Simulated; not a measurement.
Start of a relaxation of (MgO)4/(ZnO)2 wurtzite (11-20) superlattice on GaN (MgO held in this type, which need not be the stable form):

```xyz
24
Lattice="5.5739 0.0000 0.0000 0.0000 5.2437 0.0000 0.0000 0.0000 9.9526" Properties=species:S:1:pos:R:3 pbc="T T T"
Mg     0.0000     0.0000     0.0000
O      0.0000     1.9716     0.0000
Mg     3.7159     2.6219     0.0000
O      3.7159     4.5935     0.0000
Mg     2.7870     0.0000     1.6562
O      2.7870     1.9716     1.6562
Mg     0.9290     2.6219     1.6562
O      0.9290     4.5935     1.6562
Mg     0.0000     0.0000     3.3124
O      0.0000     1.9716     3.3124
Mg     3.7159     2.6219     3.3124
O      3.7159     4.5935     3.3124
Mg     2.7870     0.0000     4.9686
O      2.7870     1.9716     4.9686
Mg     0.9290     2.6219     4.9686
O      0.9290     4.5935     4.9686
Zn     0.0000     0.0000     6.6287
O      0.0000     1.9716     6.6287
Zn     3.7159     2.6219     6.6287
O      3.7159     4.5935     6.6287
Zn     2.7870     0.0000     8.2926
O      2.7870     1.9716     8.2926
Zn     0.9290     2.6219     8.2926
O      0.9290     4.5935     8.2926
```

Calculation: PBE (plane waves to 420 eV, PAW). Scalar-relativistic, without spin–orbit coupling. Its k-point mesh 4×5×3, Fermi–Dirac width 0.01 eV.

Held fixed: cell quantities a, b, angles; free forces relaxed under 0.02 eV/Å.

Question: What does it relax into, and how much energy is released?

Answer: The energy falls by 0.094 eV, and the end has space group Pca2_1, which the start had and the run cannot lower.

```xyz
24
Lattice="5.5739 0.0000 0.0000 0.0000 5.2437 0.0000 0.0000 0.0000 9.9692" Properties=species:S:1:pos:R:3 pbc="T T T"
Mg     0.0150    -0.0111    -0.0140
O      0.0051     1.9846     0.0186
Mg     3.7009     2.6108    -0.0140
O      3.7108     4.6065     0.0186
Mg     2.7896    -0.0006     1.6604
O      2.8079     2.0026     1.6559
Mg     0.9263     2.6212     1.6604
O      0.9081     4.6245     1.6559
Mg     0.0027    -0.0006     3.3165
O      0.0209     2.0026     3.3210
Mg     3.7133     2.6212     3.3165
O      3.6950     4.6245     3.3210
Mg     2.8019    -0.0111     4.9910
O      2.7921     1.9846     4.9584
Mg     0.9140     2.6108     4.9910
O      0.9239     4.6065     4.9584
Zn     0.0276    -0.0358     6.6371
O      0.0146     1.9751     6.6353
Zn     3.6883     2.5861     6.6371
O      3.7013     4.5970     6.6353
Zn     2.8146    -0.0358     8.3090
O      2.8016     1.9751     8.3109
Zn     0.9014     2.5861     8.3090
O      0.9143     4.5970     8.3109
```
